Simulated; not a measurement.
# PbTiO3, response to strain

The parent structure is PbTiO₃ in the cubic perovskite structure (space group Pm-3m, No. 221; a = 3.936 Å). Axes: x, y, z lie along the cube axes.

Strains are applied to the cell and any free atomic positions relax; under biaxial strain the out-of-plane vector relaxes too.

Method: r2SCAN, PAW, cutoff 500 eV, no spin-orbit coupling, earlier PAW set.

Notes on the quantities. energy relative to the base: free energy F; pressure: mean of the normal stresses, compression positive.

| case | band gap | hole mass | energy relative to the base | smallest direct gap | pressure |
|---|---|---|---|---|---|
| base | 1.93 eV | 0.24 mₑ along k, 0.76 mₑ across (at X) | 0 meV/atom | 1.93 eV | 0.00 GPa |
| biaxial strain +1.24 %, plane normal [001], relaxed out of plane | 1.85 eV | 0.24 mₑ along k, 0.72 mₑ across (at X) | +3.9 meV/atom | 1.86 eV | -2.68 GPa |
| biaxial strain +3.87 %, plane normal [110], relaxed out of plane | 1.77 eV | – | +38 meV/atom | 1.85 eV | -8.11 GPa |
| isotropic strain −1.05 % | 1.89 eV | 0.23 mₑ along k, 0.75 mₑ across (at X) | +7.5 meV/atom | – | 6.55 GPa |
| isotropic strain −0.68 % | 1.90 eV | 0.24 mₑ along k, 0.76 mₑ across (at X) | +3.1 meV/atom | – | 4.13 GPa |
| isotropic strain +0.43 % | 1.94 eV | – | +1.2 meV/atom | 1.95 eV | -2.41 GPa |
| isotropic strain +1.20 % | 1.96 eV | 0.26 mₑ along k, 0.78 mₑ across (at X) | +9.1 meV/atom | 1.97 eV | -6.37 GPa |
| uniaxial strain ε_yy = −0.35 % | 1.91 eV | 0.24 mₑ along k, 0.75 mₑ across (at X) | +0.2 meV/atom | 1.91 eV | 0.68 GPa |
| uniaxial strain ε_zz = −1.19 % | 1.86 eV | 0.23 mₑ along k, 0.73 mₑ across (at X) | +1.8 meV/atom | 1.86 eV | 2.41 GPa |

Spin-orbit coupling, missing from the scalar runs, can matter with Pb. Effective masses come from finite differences of ±0.01 Å⁻¹. Along k means along the line from Γ to the band edge. Stability against distortions was not tested. All final runs are without spin polarisation. Many cubic perovskites are stable only at high temperature; tilts and polar distortions were not tested. This is not the structure that PbTiO3 has at room temperature and ambient pressure.
